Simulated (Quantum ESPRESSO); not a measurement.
Output of a Quantum ESPRESSO run (abridged):

```
     Message from routine setup:
     using ibrav=0 with symmetry is DISCOURAGED, use correct ibrav instead
     G-vector sticks info
     --------------------
     sticks:   dense  smooth     PW     G-vecs:    dense   smooth      PW
     Sum         847     433    121               228613    80961   13381

     bravais-lattice index     =            0
     lattice parameter (alat)  =       6.2099  a.u.
     unit-cell volume          =    2362.3819 (a.u.)^3
     number of atoms/cell      =           12
     number of atomic types    =            5
     number of electrons       =       104.00
     number of Kohn-Sham states=           62
     kinetic-energy cutoff     =      40.0000  Ry
     charge density cutoff     =     320.0000  Ry
     scf convergence threshold =      1.0E-10
     mixing beta               =       0.5000
     number of iterations used =            8  plain     mixing
     Exchange-correlation= SLA  PW   PSX  PSC
                           (   1   4  10   8   0   0   0)

     crystal axes: (cart. coord. in units of alat)
               a(1) = (   1.000000   0.000000   0.000000 )
               a(2) = (  -0.500000   0.866025   0.000000 )
               a(3) = (   0.000000   0.000000  11.391213 )

     reciprocal axes: (cart. coord. in units 2 pi/alat)
               b(1) = (  1.000000  0.577350 -0.000000 )
               b(2) = (  0.000000  1.154701  0.000000 )
               b(3) = (  0.000000 -0.000000  0.087787 )

     ./te_pbesol_v1.uspp.F.UPF
     Pseudo is Ultrasoft + core correction, Zval =  6.0
     Using radial grid of  891 points,  5 beta functions with:
     Q(r) pseudized with  6 coefficients,  rinner =    1.800   1.800   1.800
                                                       1.800   1.800

     ./mo_pbesol_v1.uspp.F.UPF
     Pseudo is Ultrasoft + core correction, Zval = 14.0
     Using radial grid of  889 points,  6 beta functions with:
   [... lines left out ...]
         6        W      tau(   6) = (   0.0000000   0.5773503   7.4907474  )
         7        Se     tau(   7) = (   0.0000000   0.0000000   7.9913912  )
         8        Se     tau(   8) = (   0.0000000   0.5773503   0.5716110  )
         9        Se     tau(   9) = (   0.0000000   0.5773503   1.5683421  )
        10        Se     tau(  10) = (   0.0000000   0.0000000   6.9897619  )
        11        S      tau(  11) = (   0.0000000   0.0000000   3.6631861  )
        12        S      tau(  12) = (   0.0000000   0.0000000   2.7565595  )

     number of k points=    24  Methfessel-Paxton smearing, width (Ry)=  0.0200
                       cart. coord. in units 2pi/alat
        k(    1) = (   0.0000000   0.0000000   0.0000000), wk =   0.0102041
        k(    2) = (   0.0000000   0.0824786   0.0000000), wk =   0.0612245
        k(    3) = (   0.0000000   0.1649572   0.0000000), wk =   0.0612245
   [... 21 lines left out ...]

     Dense  grid:   228613 G-vectors     FFT dimensions: (  36,  36, 405)

     Smooth grid:    80961 G-vectors     FFT dimensions: (  25,  25, 288)

     Initial potential from superposition of free atoms

     starting charge     103.7967, renormalised to     104.0000

     negative rho (up, down):  1.267E-01 0.000E+00
     Self-consistent Calculation

     iteration #  1     ecut=    40.00 Ry     beta= 0.50
     Davidson diagonalization with overlap
     ethr =  1.00E-02,  avg # of iterations =  3.2

     negative rho (up, down):  1.399E-01 0.000E+00

     total energy              =    -255.31422140 Ry
     estimated scf accuracy    <     828.65465254 Ry

     iteration #  2     ecut=    40.00 Ry     beta= 0.50
     Davidson diagonalization with overlap
     c_bands:  1 eigenvalues not converged
     c_bands:  2 eigenvalues not converged
     c_bands:  3 eigenvalues not converged
     c_bands:  2 eigenvalues not converged
     c_bands:  4 eigenvalues not converged
     c_bands:  5 eigenvalues not converged
   [... 5 lines left out ...]
     c_bands:  1 eigenvalues not converged
     c_bands:  2 eigenvalues not converged
     c_bands:  5 eigenvalues not converged
     c_bands:  5 eigenvalues not converged
     c_bands:  1 eigenvalues not converged
     ethr =  1.00E-02,  avg # of iterations = 40.5

     negative rho (up, down):  1.312E-01 0.000E+00

     total energy              =    -954.07259323 Ry
     estimated scf accuracy    <   24025.18260154 Ry

     iteration #  3     ecut=    40.00 Ry     beta= 0.50
     Davidson diagonalization with overlap
     ethr =  1.00E-02,  avg # of iterations = 28.9

     negative rho (up, down):  1.258E-01 0.000E+00

     total energy              =    -944.62199038 Ry
     estimated scf accuracy    <   15919.00383361 Ry

   [... 45 blocks of this kind left out ...]

     iteration # 49     ecut=    40.00 Ry     beta= 0.50
     Davidson diagonalization with overlap
     ethr =  9.53E-13,  avg # of iterations =  2.8

     negative rho (up, down):  1.336E-01 0.000E+00

     total energy              =    -871.33277451 Ry
     estimated scf accuracy    <          2.0E-10 Ry

     iteration # 50     ecut=    40.00 Ry     beta= 0.50
     Davidson diagonalization with overlap
     ethr =  1.97E-13,  avg # of iterations =  3.8

     negative rho (up, down):  1.336E-01 0.000E+00
     End of self-consistent calculation

          k = 0.0000 0.0000 0.0000 ( 10163 PWs)   bands (ev):

   -68.2096 -67.3699 -55.5944 -54.8214 -32.4654 -32.3349 -32.3349 -31.7668
   -31.4751 -31.4751 -29.6988 -29.6159 -29.6159 -29.0180 -28.8264 -28.8264
    -9.1928  -8.7240  -8.4816  -7.8642  -7.7528  -7.3695  -7.1980  -6.6684
    -0.6969  -0.3559  -0.0370   0.3358   2.2373   2.2373   2.8835   3.2622
     3.2622   3.4056   3.4056   3.6078   3.6132   3.6132   4.0119   4.3924
     4.4507   4.4507   4.6609   4.6609   4.8445   4.8445   5.0375   5.6207
     5.7279   5.9306   5.9324   5.9324   7.8112   7.8112   8.2505   8.2505
     8.7825   8.7825   8.8515   8.8515   9.0279   9.0279

          k = 0.0000 0.0825 0.0000 ( 10131 PWs)   bands (ev):

   -68.2091 -67.3694 -55.5931 -54.8201 -32.4629 -32.3469 -32.3376 -31.7643
   -31.4868 -31.4778 -29.6960 -29.6302 -29.6192 -29.0150 -28.8404 -28.8295
    -9.1139  -8.6567  -8.4095  -7.8093  -7.6732  -7.3321  -7.1746  -6.6002
    -0.5962  -0.2733   0.0630   0.4224   2.0919   2.3097   2.7972   3.0263
     3.1060   3.2977   3.3396   3.4283   3.6455   3.6867   3.7705   4.2636
     4.3158   4.5410   4.5736   4.6142   4.8496   4.9319   5.0856   5.5520
     5.6666   5.7929   5.8282   5.9169   7.7222   7.9457   8.1047   8.1632
     8.5950   8.6332   8.6961   8.8281   8.9105   8.9349

   [... 22 blocks of this kind left out ...]

     the Fermi energy is     6.4480 ev

!    total energy              =    -871.33277451 Ry
     estimated scf accuracy    <          8.4E-11 Ry
     smearing contrib. (-TS)   =       0.00091314 Ry
     internal energy E=F+TS    =    -871.33368766 Ry

     The total energy is F=E-TS. E is the sum of the following terms:
     one-electron contribution =   -3773.95380906 Ry
     hartree contribution      =    1912.51851837 Ry
     xc contribution           =    -284.12436128 Ry
     ewald contribution        =    1274.22596432 Ry

     convergence has been achieved in  50 iterations

     negative rho (up, down):  1.336E-01 0.000E+00

     Forces acting on atoms (cartesian axes, Ry/au):

     atom    1 type  1   force =     0.00000000    0.00000000   -0.02986687
     atom    2 type  1   force =     0.00000000    0.00000000    0.02949055
     atom    3 type  2   force =     0.00000000    0.00000000   -0.00017317
     atom    4 type  2   force =     0.00000000    0.00000000   -0.00016189
     atom    5 type  3   force =     0.00000000   -0.00000000   -0.00029358
     atom    6 type  3   force =     0.00000000    0.00000000    0.00047282
     atom    7 type  4   force =     0.00000000    0.00000000    0.01665667
     atom    8 type  4   force =     0.00000000    0.00000000   -0.01225999
     atom    9 type  4   force =     0.00000000    0.00000000    0.01355467
     atom   10 type  4   force =     0.00000000   -0.00000000   -0.01847754
     atom   11 type  5   force =     0.00000000    0.00000000    0.01654869
     atom   12 type  5   force =     0.00000000    0.00000000   -0.01549037

     Total force =     0.056823     Total SCF correction =     0.000048

     negative rho (up, down):  1.336E-01 0.000E+00
          total   stress  (Ry/bohr**3)                   (kbar)     P=       14.54
   0.00006984   0.00000000   0.00000000           10.27        0.00        0.00
   0.00000000   0.00006984  -0.00000000            0.00       10.27       -0.00
  -0.00000000  -0.00000000   0.00015689           -0.00       -0.00       23.08

   JOB DONE.
```

Task: Write an input that gives this output.

Result: Other spellings and defaults could give the same log, and not every line can be read from it. The input that was run (DFT, PBEsol, plane waves, GBRV 1.5 ultrasoft (PBESOL) pseudopotentials):

```fortran
&CONTROL
    calculation = 'scf'
    prefix = 'run'
    outdir = './tmp'
    pseudo_dir = './'
    tprnfor = .true.
    tstress = .true.
/
&SYSTEM
    ibrav = 0
    nat = 12
    ntyp = 5
    ecutwfc = 40
    ecutrho = 320
    occupations = 'smearing'
    smearing = 'mp'
    degauss = 0.019992
/
&ELECTRONS
    conv_thr = 1.0d-10
    mixing_beta = 0.5
/
ATOMIC_SPECIES
Te   127.6000  te_pbesol_v1.uspp.F.UPF
Mo    95.9500  mo_pbesol_v1.uspp.F.UPF
W    183.8400  w_pbesol_v1.2.uspp.F.UPF
Se    78.9710  se_pbesol_v1.uspp.F.UPF
S     32.0600  s_pbesol_v1.4.uspp.F.UPF
ATOMIC_POSITIONS {angstrom}
Te    0.000000000    1.897246154   15.705001724
Te    0.000000000    1.897246154   19.452790481
Mo    0.000000000    0.000000000    3.516078684
Mo    0.000000000    1.897246154   10.548236053
W     0.000000000    0.000000000   17.579270432
W     0.000000000    1.897246154   24.615545427
Se    0.000000000    0.000000000   26.260724371
Se    0.000000000    1.897246154    1.878386334
Se    0.000000000    1.897246154    5.153771034
Se    0.000000000    0.000000000   22.969243494
S     0.000000000    0.000000000   12.037693849
S     0.000000000    0.000000000    9.058403926
K_POINTS {automatic}
14 14 1  0 0 0
CELL_PARAMETERS {angstrom}
   3.286126733     0.000000000     0.000000000
  -1.643063367     2.845869231     0.000000000
   0.000000000     0.000000000    37.432968000
```

The starting cell comes from a database of computed structures (which also holds hypothetical and non-ambient phases and stackings), without a prior relaxation at this level. Its lattice was rescaled by a random factor within 2.5 % of one. Spin-orbit coupling is off. Spin polarisation is off.
